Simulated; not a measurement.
A structure of BN 3C slid on a glide plane off equilibrium:

```yaml
crystal:
  lattice:
    - [2.56305, 0.00000, 0.00000]
    - [-1.28153, 2.21967, 0.00000]
    - [0.25631, 0.00000, 12.55633]
  atoms:
    - { symbol: B, position: [0.00000, 0.00000, 0.00000] }
    - { symbol: N, position: [0.98750, 0.00000, 0.12500] }
    - { symbol: B, position: [0.31667, 0.66667, 0.16667] }
    - { symbol: N, position: [0.30417, 0.66667, 0.29167] }
    - { symbol: B, position: [0.63333, 0.33334, 0.33333] }
    - { symbol: N, position: [0.62083, 0.33334, 0.45833] }
    - { symbol: B, position: [0.95000, 0.00000, 0.50000] }
    - { symbol: N, position: [0.93750, 0.00000, 0.62500] }
    - { symbol: B, position: [0.26667, 0.66667, 0.66667] }
    - { symbol: N, position: [0.25417, 0.66667, 0.79167] }
    - { symbol: B, position: [0.58333, 0.33334, 0.83333] }
    - { symbol: N, position: [0.57083, 0.33334, 0.95833] }
```

Calculation: PBE (plane waves to 420 eV, PAW). Scalar-relativistic, without spin–orbit coupling. Its k-point mesh 9×9×2, Fermi–Dirac width 0.01 eV.

What forces act on the atoms (eV/Å, in the order given)?


```
atom      Fx      Fy      Fz
----  ------  ------  ------
B1    -4.979  -2.220   1.771
N2    -0.369  -0.046  -0.015
B3     0.099  -0.012   0.009
N4    -0.031   0.000  -0.017
B5     0.003   0.000   0.018
N6    -0.003   0.000  -0.017
B7     0.000   0.000   0.017
N8     0.000   0.000  -0.018
B9    -0.004   0.000   0.019
N10   -0.060   0.007  -0.022
B11    0.176  -0.011   0.026
N12    5.168   2.284  -1.772
```
